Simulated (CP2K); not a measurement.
Input and output of a self-consistent single point for HfAu (P4/nmm, 4 atoms in the cell) (CP2K).

Method: PBEsol, GPW, DZVP-MOLOPT-SR-GTH basis, GTH-PBE potentials (GTH_POTENTIALS) (CP2K).

The change in words: lattice scaled by 0.98. Reference geometry:
```xyz
4
Lattice="3.4839 0.0000 0.0000 0.0000 3.4839 0.0000 0.0000 0.0000 6.3205" Properties=species:S:1:pos:R:3 pbc="T T T"
Hf     0.0000     1.7419     5.3824
Hf     1.7419     0.0000     0.9381
Au     0.0000     1.7419     2.3476
Au     1.7419     0.0000     3.9729
```

Reference input (self-consistent single point, DFT PBEsol, GPW, DZVP-MOLOPT-SR-GTH basis, GTH-PBE potentials (GTH_POTENTIALS)): CUTOFF = 500 Ry; REL_CUTOFF = 60 Ry; SMEAR/METHOD = GAUSSIAN; SIGMA = 0.1 eV; KPOINTS/SCHEME = MONKHORST-PACK 8 8 4; GAMMA_CENTERED = T; XC_FUNCTIONAL = PBE:PBESOL; Hf/BASIS_SET = DZVP-MOLOPT-SR-GTH-q12; Hf/POTENTIAL = GTH-PBE-q12; Au/BASIS_SET = DZVP-MOLOPT-SR-GTH-q11; Au/POTENTIAL = GTH-PBE-q11; METHOD = GPW. This run's input differs from it in these lines:

```diff
@@ -67,5 +67,5 @@
     &CELL
-      A 3.48386000 0.00000000 0.00000000
-      B 0.00000000 3.48386000 0.00000000
-      C 0.00000000 0.00000000 6.32052000
+      A 3.41418300 0.00000000 0.00000000
+      B 0.00000000 3.41418300 0.00000000
+      C 0.00000000 0.00000000 6.19411000
       PERIODIC XYZ
@@ -73,6 +73,6 @@
     &COORD
-      Hf       0.00000000     1.74193000     5.38242842
-      Hf       1.74193000     0.00000000     0.93809158
-      Au       0.00000000     1.74193000     2.34763074
-      Au       1.74193000     0.00000000     3.97288926
+      Hf       0.00000000     1.70709150     5.27478019
+      Hf       1.70709150     0.00000000     0.91932981
+      Au       0.00000000     1.70709150     2.30067828
+      Au       1.70709150     0.00000000     3.89343172
     &END COORD
```

The program printed (abridged):

```
 SCF WAVEFUNCTION OPTIMIZATION

  Step     Update method      Time    Convergence         Total energy    Change
     1 NoMix/Diag. 0.30E+00      -     1.57842064      -165.3177177745 -1.65E+02
     2 Broy./Diag. 0.30E+00      -     0.17240616      -168.7070020647 -3.39E+00
     3 Broy./Diag. 0.30E+00      -     0.13244707      -166.5586270652  2.15E+00
     4 Broy./Diag. 0.30E+00      -     0.05195258      -165.0724740322  1.49E+00
     5 Broy./Diag. 0.30E+00      -     0.01466031      -164.7102918183  3.62E-01
     6 Broy./Diag. 0.30E+00      -     0.00354449      -164.8154504454 -1.05E-01
   [... 3 lines left out ...]
    10 Broy./Diag. 0.30E+00      -     0.00003114      -164.8203132989 -1.47E-03
    11 Broy./Diag. 0.30E+00      -     0.00001724      -164.8201531272  1.60E-04
    12 Broy./Diag. 0.30E+00      -     0.00000136      -164.8200141846  1.39E-04
    13 Broy./Diag. 0.30E+00      -     0.00000059      -164.8200037707  1.04E-05
  *** SCF run converged in    13 steps ***

  Overlap energy of the core charge distribution:               0.00000002617469
  Self energy of the core charge distribution:               -260.78399878757068
  Core Hamiltonian energy:                                     67.48679887619443
  Hartree energy:                                              51.01247564384821
  Exchange-correlation energy:                                -22.53473902901844
  Smearing free energy correction:                             -0.00054050002158
  Fermi energy:                                                 0.43332152066211

  Total energy:                                              -164.82000377067814
  Total energy (extrapolated to sigma->0):                   -164.81973352066734

                     Mulliken Population Analysis

   [... lines left out ...]

 STRESS| Analytical stress tensor [bar]
 STRESS|                        x                   y                   z
 STRESS|      x        1.16643721913E+05  -4.02100247048E-09   1.47168633013E-05
 STRESS|      y       -4.02100247048E-09   1.16643757441E+05  -1.46903677564E-05
 STRESS|      z        1.47168633013E-05  -1.46903677564E-05   1.13985771819E+05
 STRESS| 1/3 Trace                                             1.15757750391E+05
```

The run converged in 13 iterations. Against the reference run the free energy goes up by 40.4 meV/atom, the pressure goes from 0.50 to 11.58 GPa and the largest force goes from 0.123 to 0.364 eV/Å.

The starting cell comes from a database of computed structures (which also holds hypothetical and non-ambient phases and stackings), without a prior relaxation at this level. For this run, on top of that: lattice scaled by 0.98. Values carry the incompleteness of an atom-centred basis. The potentials were made for another functional than the one used. With a pressure of about 12 GPa the cell is away from its equilibrium volume at this level.

Cost on one core of a shared machine: roughly 70 s.
